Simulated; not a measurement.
Consider Mg2Sn (space group Fm-3m, No. 225; a = 6.8176 Å; relaxed with 0.1 eV smearing).

The values are results of Kohn–Sham DFT with the PBE functional, run with PAW and 420 eV plane waves, spin-orbit coupling left out, not measurements.

For the base:

Pressure: 0.0 GPa
Band gap: zero

Perturbation: the cell is scaled by 1.0100 in all directions; the atoms relax in the strained cell.

Task: Estimate the effect on the energy relative to the base, pressure and band gap.

Result: The energy rises by 2.9 meV/atom; the pressure goes from zero to -1.1 GPa; the band gap is still zero.

Stability against distortions was not tested.
